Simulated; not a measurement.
Defect migration in chalcopyrite CuInS2: interstitial Cu, charge state +1. Calculation: PBE, PAW (plane waves to 420 eV).

64-site cell at the relaxed PBE lattice, one k-point at (0.250, 0.250, 0.250), smearing 0.05 eV, spin-restricted, no finite-size correction. No zero-point or tunnelling terms. PBE gaps are too small, and in this host the defect's levels may merge with the bands. The charge state is imposed; whether it is stable for some Fermi level was not computed. Sites that were not tried may lie lower. The start lies 0.041 eV above the lowest site run (PBE).

Barriers: single points on a 2×2×2 k-point mesh shifted by half a step at the bands' geometries.

Relaxed starting cell (atoms counted from 1):

```yaml
crystal:
  lattice:
    - [11.16017, 0.00000, 0.00000]
    - [0.00000, 11.16017, 0.00000]
    - [0.00000, 0.00000, 11.22307]
  atoms:
    - { symbol: Cu, position: [0.00042, 0.00123, 0.89052] }
    - { symbol: Cu, position: [0.99919, 0.50042, 0.00129] }
    - { symbol: Cu, position: [0.49916, 0.00081, 0.99882] }
    - { symbol: Cu, position: [0.49923, 0.50023, 0.00010] }
    - { symbol: Cu, position: [0.99358, 0.25451, 0.25782] }
    - { symbol: Cu, position: [0.00482, 0.74488, 0.25704] }
    - { symbol: Cu, position: [0.50004, 0.25103, 0.24960] }
    - { symbol: Cu, position: [0.49964, 0.74860, 0.24949] }
    - { symbol: In, position: [0.25497, 0.25375, 0.99288] }
    - { symbol: In, position: [0.25353, 0.74494, 0.00775] }
    - { symbol: In, position: [0.74694, 0.25462, 0.00739] }
    - { symbol: In, position: [0.74552, 0.74778, 0.99350] }
    - { symbol: In, position: [0.25785, 0.99805, 0.25831] }
    - { symbol: In, position: [0.24986, 0.49787, 0.25136] }
    - { symbol: In, position: [0.74075, 0.00261, 0.25859] }
    - { symbol: In, position: [0.74842, 0.50294, 0.25097] }
    - { symbol: S, position: [0.38964, 0.37522, 0.12450] }
    - { symbol: S, position: [0.39138, 0.87592, 0.12546] }
    - { symbol: S, position: [0.88970, 0.37706, 0.12762] }
    - { symbol: S, position: [0.87417, 0.86082, 0.14269] }
    - { symbol: S, position: [0.12448, 0.36010, 0.37689] }
    - { symbol: S, position: [0.12541, 0.85955, 0.37654] }
    - { symbol: S, position: [0.62286, 0.36130, 0.37267] }
    - { symbol: S, position: [0.61911, 0.85749, 0.37708] }
    - { symbol: S, position: [0.12583, 0.14092, 0.14254] }
    - { symbol: S, position: [0.10845, 0.62256, 0.12626] }
    - { symbol: S, position: [0.60712, 0.12351, 0.12432] }
    - { symbol: S, position: [0.60874, 0.62459, 0.12264] }
    - { symbol: S, position: [0.37845, 0.14210, 0.37824] }
    - { symbol: S, position: [0.37470, 0.63841, 0.37385] }
    - { symbol: S, position: [0.87200, 0.13995, 0.37822] }
    - { symbol: S, position: [0.87307, 0.63972, 0.37727] }
    - { symbol: Cu, position: [0.25213, 0.25230, 0.50071] }
    - { symbol: Cu, position: [0.25077, 0.74793, 0.49927] }
    - { symbol: Cu, position: [0.74733, 0.25394, 0.49944] }
    - { symbol: Cu, position: [0.74616, 0.74913, 0.50055] }
    - { symbol: Cu, position: [0.25315, 0.00483, 0.74310] }
    - { symbol: Cu, position: [0.25115, 0.49950, 0.75008] }
    - { symbol: Cu, position: [0.74451, 0.99416, 0.74228] }
    - { symbol: Cu, position: [0.74789, 0.50005, 0.75029] }
    - { symbol: In, position: [0.99964, 0.00006, 0.50073] }
    - { symbol: In, position: [0.99930, 0.50036, 0.49794] }
    - { symbol: In, position: [0.49900, 0.99966, 0.50249] }
    - { symbol: In, position: [0.49956, 0.50026, 0.50020] }
    - { symbol: In, position: [0.00099, 0.25915, 0.74263] }
    - { symbol: In, position: [0.99688, 0.74116, 0.74256] }
    - { symbol: In, position: [0.50200, 0.25075, 0.74930] }
    - { symbol: In, position: [0.49694, 0.74955, 0.74945] }
    - { symbol: S, position: [0.13911, 0.12773, 0.62282] }
    - { symbol: S, position: [0.14110, 0.62107, 0.62185] }
    - { symbol: S, position: [0.63847, 0.12609, 0.62195] }
    - { symbol: S, position: [0.63748, 0.62475, 0.62625] }
    - { symbol: S, position: [0.37496, 0.10899, 0.87154] }
    - { symbol: S, position: [0.37340, 0.60905, 0.87476] }
    - { symbol: S, position: [0.85763, 0.12466, 0.85620] }
    - { symbol: S, position: [0.87355, 0.60730, 0.87391] }
    - { symbol: S, position: [0.36061, 0.37460, 0.62526] }
    - { symbol: S, position: [0.35884, 0.87303, 0.62204] }
    - { symbol: S, position: [0.85671, 0.37860, 0.62095] }
    - { symbol: S, position: [0.85871, 0.87157, 0.62162] }
    - { symbol: S, position: [0.12374, 0.39200, 0.87474] }
    - { symbol: S, position: [0.13943, 0.87317, 0.85797] }
    - { symbol: S, position: [0.62450, 0.38979, 0.87617] }
    - { symbol: S, position: [0.62242, 0.89022, 0.87282] }
    - { symbol: Cu, position: [0.99882, 0.00214, 0.10558] }
```
Cell charge +1.

End state 1 differs by these moves (Å; atoms that move under 0.08 Å are left out):

```json
[
 {"atom": "1", "element": "Cu", "Δx": "0.06", "Δy": "0.07", "Δz": "1.20"},
 {"atom": "5", "element": "Cu", "Δx": "0.06", "Δy": "-0.05", "Δz": "-0.07"},
 {"atom": "6", "element": "Cu", "Δx": "0.26", "Δy": "-0.48", "Δz": "0.26"},
 {"atom": "10", "element": "In", "Δx": "-0.03", "Δy": "0.07", "Δz": "-0.08"},
 {"atom": "11", "element": "In", "Δx": "0.02", "Δy": "-0.05", "Δz": "-0.10"},
 {"atom": "12", "element": "In", "Δx": "-0.04", "Δy": "-0.07", "Δz": "-0.01"},
 {"atom": "13", "element": "In", "Δx": "0.08", "Δy": "0.10", "Δz": "-0.11"},
 {"atom": "15", "element": "In", "Δx": "-0.05", "Δy": "0.07", "Δz": "-0.06"},
 {"atom": "20", "element": "S", "Δx": "-0.15", "Δy": "0.41", "Δz": "-0.43"},
 {"atom": "22", "element": "S", "Δx": "0.03", "Δy": "0.08", "Δz": "-0.04"},
 {"atom": "25", "element": "S", "Δx": "-0.13", "Δy": "-0.16", "Δz": "-0.17"},
 {"atom": "26", "element": "S", "Δx": "0.04", "Δy": "-0.06", "Δz": "-0.06"},
 {"atom": "27", "element": "S", "Δx": "-0.06", "Δy": "0.07", "Δz": "-0.04"},
 {"atom": "34", "element": "Cu", "Δx": "0.09", "Δy": "-0.13", "Δz": "0.08"},
 {"atom": "37", "element": "Cu", "Δx": "-0.06", "Δy": "-0.04", "Δz": "0.07"},
 {"atom": "39", "element": "Cu", "Δx": "0.06", "Δy": "0.07", "Δz": "0.10"},
 {"atom": "45", "element": "In", "Δx": "-0.03", "Δy": "-0.08", "Δz": "0.07"},
 {"atom": "46", "element": "In", "Δx": "0.03", "Δy": "0.12", "Δz": "0.10"},
 {"atom": "55", "element": "S", "Δx": "0.19", "Δy": "-0.14", "Δz": "0.18"},
 {"atom": "62", "element": "S", "Δx": "-0.16", "Δy": "0.19", "Δz": "0.20"},
 {"atom": "65", "element": "Cu", "Δx": "0.28", "Δy": "-1.05", "Δz": "1.16"}
]
```

Problem. Predict the forward and backward barriers to end state 1 from PBE, PAW.

Solution. forward 0.070 eV, backward 0.11 eV; at the saddle point atom 65 has neighbours Cu at 2.40, Cu at 2.74; S at 2.14, S at 2.18 Å. The saddle point's order was not checked.
